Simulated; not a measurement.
System: CsCl-type CoGa. Method: r²SCAN (plane waves, PAW).

Numerical settings: plane-wave cutoff 600 eV, 22×22×22 k mesh, Fermi–Dirac smearing of 0.038 eV (chosen automatically), no spin polarisation, scalar-relativistic PAW data made under PBE.

Computed at the level's own relaxed cell.

Hill averages of the elastic tensor: K = 201.8 GPa, G = 90.1 GPa. Volume 11.503 Å³/atom, mean atomic mass 64.328 u.

Work out the density, the sound velocities of a polycrystal and the elastic Debye temperature, and Pugh's ratio at this level.

ρ = 1.66054 × 64.328/11.503 = 9.286 g/cm³. v_l = √[(K + 4G/3)/ρ] = 5.888 km/s and v_t = √(G/ρ) = 3.115 km/s. The mean follows from 3/v_m³ = 1/v_l³ + 2/v_t³: v_m = 3.482 km/s. Θ_D = (ħ/k_B) v_m (6π²/V)^(1/3) = 76.38 K Å s/km × 3.482 × 1.7267 Å⁻¹ = 459 K, counting all atoms of the cell. K/G = 2.24, to be set beside Pugh's rough bound of 1.75 between brittle and ductile metals.

The program is a code for electronic structure.
